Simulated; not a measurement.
## Short convergence ladders for a (100) slab of MgH2 (cut from a parent of space group no. 136; 12 atoms in the cell)

```
CELL_PARAMETERS angstrom
      4.53356     0.00000     0.00000
      0.00000     3.02906     0.00000
      0.00000     0.00000    22.57749
ATOMIC_POSITIONS crystal
  Mg 0.00000 0.00000 0.44980
  Mg 0.50000 0.50000 0.34940
  H  0.30400 0.00000 0.31004
  H  0.19600 0.50000 0.41044
  H  0.80400 0.50000 0.48916
  H  0.69600 0.00000 0.38876
  Mg 0.00000 0.00000 0.65060
  Mg 0.50000 0.50000 0.55020
  H  0.30400 0.00000 0.51084
  H  0.19600 0.50000 0.61125
  H  0.80400 0.50000 0.68996
  H  0.69600 0.00000 0.58956
```

Base method: PBE, PAW files (plane waves).

Base settings: basis.ecutwfc = 420 eV; kpoints.mp_grid.grid = 5 7 1; hamiltonian.xc = pbe; hamiltonian.pseudopotentials = {kind: paw} (the program's default PAW files); scf.occupations.method = fermi_dirac; scf.occupations.width = 0.01 eV.

The count of work is k-points × plane waves × bands × iterations; it is no time. Core times come from one kind of shared machine, to one figure; runs under 30 s give none.

**The vacuum**

The mesh stays at the base's, so the ladder's end is converged at best in this setting alone.

Only quantities that move along the ladder and can be compared are tabulated.

```csv
vacuum between outermost atoms (Å),free energy less the last step's (meV/atom),largest difference of a force vector from the last step's (eV/Å),gap on the mesh (eV),count of work / last
3.0,-4.39,0.057,3.417,0.30
4.0,-1.26,0.013,3.382,0.32
5.0,-0.38,0.004,3.366,0.35
6.0,-0.10,0.001,3.362,0.38
7.0,-0.02,0.000,3.361,0.40
8.0,-0.01,0.000,3.361,0.43
10.0,0.00,0.000,3.360,0.48
12.0,0.00,0.000,3.360,0.53
14.0,0.00,0.000,3.360,0.58
17.0,0.00,0.000,3.360,0.66
20.0,0.00,0.000,3.360,0.74
25.0,0.00,0.000,3.360,0.87
30.0,0.00,0.000,3.360,1.0
```

Smallest vacuum between outermost atoms (Å) that holds the free energy within 0.5 meV/atom of the last step, with all finer ones: 5.0, at 0.35 of the last step's count of work; the step before is off by 1.3 meV/atom.

Smallest vacuum between outermost atoms (Å) that holds the forces within 0.01 eV/Å of the last step, with all finer ones: 5.0, at 0.35 of the last step's count of work; the step before is off by 0.013 eV/Å.

Smallest vacuum between outermost atoms (Å) that holds the gap on the mesh within 0.01 eV of the last step, with all finer ones: 5.0, at 0.35 of the last step's count of work; the step before is off by 0.022 eV.

**The plane-wave cutoff**

The mesh stays at the base's, so the ladder's end is converged at best in this setting alone.

Only quantities that move along the ladder and can be compared are tabulated.

```csv
basis.ecutwfc,free energy less the last step's (meV/atom),largest difference of a force vector from the last step's (eV/Å),gap on the mesh (eV),count of work / last
210 eV,565.29,0.023,3.328,0.13
250 eV,129.46,0.020,3.349,0.16
295 eV,26.38,0.012,3.356,0.21
355 eV,4.38,0.002,3.360,0.28
420 eV,1.00,0.000,3.360,0.35
505 eV,0.16,0.000,3.360,0.47
630 eV,0.08,0.000,3.360,0.65
840 eV,0.00,0.000,3.360,1.0
```

Coarsest basis.ecutwfc that holds the forces within 0.005 eV/Å of the last step, with all finer ones: 355 eV, at 0.28 of the last step's count of work; the step before is off by 0.012 eV/Å.

Coarsest basis.ecutwfc that holds the gap on the mesh within 0.02 eV of the last step, with all finer ones: 250 eV, at 0.16 of the last step's count of work; the step before is off by 0.032 eV.

Coarsest basis.ecutwfc that holds the free energy within 5 meV/atom of the last step, with all finer ones: 355 eV, at 0.28 of the last step's count of work; the step before is off by 26 meV/atom.

**The depth of the relaxed slab**

On a (100) slab of MgH2 (cut from a parent of space group no. 136; 6 atoms in the cell), and deeper slabs.

In this ladder: relax = atoms; relax.f_tol = 0.02 eV/Å.

The mesh stays at the base's, so the ladder's end is converged at best in this setting alone.

Only quantities that move along the ladder and can be compared are tabulated.

```csv
atoms,gap on the mesh (eV),relaxation steps,core time / last (rough)
6,3.691,5,–
18,3.572,5,0.4
24,3.566,5,0.6
30,3.524,5,1
```

Smallest size that holds the gap on the mesh within 0.1 eV of the last step, with all finer ones: 18, at about 0.4 of the last step's time; the step before is off by 0.17 eV.

On the base run: the starting cell has typed, rounded lattice constants, without a prior relaxation at this level. The slab is cut from that crystal, and its faces are unrelaxed. Its lattice was rescaled by up to half a per cent. Another mesh or the band path of this cell gives a smaller gap, so this value is not converged in the mesh.

Keys are those of the program.
